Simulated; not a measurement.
The parent structure is LiNbO3 (space group R3c, No. 161).

```
CELL_PARAMETERS angstrom
      2.56838     1.48285     4.62904
     -2.56838     1.48285     4.62904
      0.00000    -2.96571     4.62904
ATOMIC_POSITIONS crystal
  Li 0.70208 0.70208 0.70208
  Li 0.20208 0.20208 0.20208
  Nb 0.98410 0.98410 0.98410
  Nb 0.48410 0.48410 0.48410
  O  0.62226 0.87652 0.26475
  O  0.87652 0.26475 0.62226
  O  0.26475 0.62226 0.87652
  O  0.76475 0.37652 0.12226
  O  0.37652 0.12226 0.76475
  O  0.12226 0.76475 0.37652
```

Cartesian axes are those of the cell as printed.

Method: r2SCAN (plane waves to 500 eV, PAW, no SOC), earlier PAW set.

Strains are applied to the cell and any free atomic positions relax; under biaxial strain the out-of-plane vector relaxes too.

One change was made to it. Results:

| quantity | base | after |
|---|---|---|
| volume per atom | 10.58 Å³ | 11.17 Å³ |
| pressure (mean of the normal stresses, compression positive) | 0.0 kbar | -47.4 kbar |

### Question
Which change produced these results?
A) strain tensor (xx, yy, zz, yz, xz, xy) = (−0.31, −1.65, +0.44, +0.68, −0.19, +1.85) %
B) biaxial strain +3.71 %, plane normal [001], relaxed out of plane
C) isotropic strain +3.08 %
D) isotropic strain −3.37 %
E) isotropic strain −3.45 %

### Answer
B, biaxial strain +3.71 %, plane normal [001], relaxed out of plane. For comparison, the pressure in the other runs: strain tensor (xx, yy, zz, yz, xz, xy) = (−0.31, −1.65, +0.44, +0.68, −0.19, +1.85) % gives 18.9 kbar; isotropic strain +3.08 % gives -78.9 kbar; isotropic strain −3.37 % gives 152.5 kbar; isotropic strain −3.45 % gives 156.9 kbar.

No phonon test of stability was made.

The program is a quantum-chemistry and plane-wave code.
